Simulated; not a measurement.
## How the bulk modulus of TeO2 (P2₁2₁2₁, No. 19) moves with the method

No measured value is used here.

| level (code) | value (GPa) | cell (Å³/atom) |
|---|---|---|
| LDA | ? | 13.97 |
| PBEsol | 23.8 | 15.14 |
| r²SCAN | 27.5 | 15.85 |

Task: Some entries are withheld; supply them.

Result: 
- LDA, value (GPa): 29.8

Each level is taken at its own relaxed cell. Cutoffs differ between the levels. The program's density-functional and Hartree–Fock values are scalar-relativistic unless marked +SOC, with PAW data made under PBE.
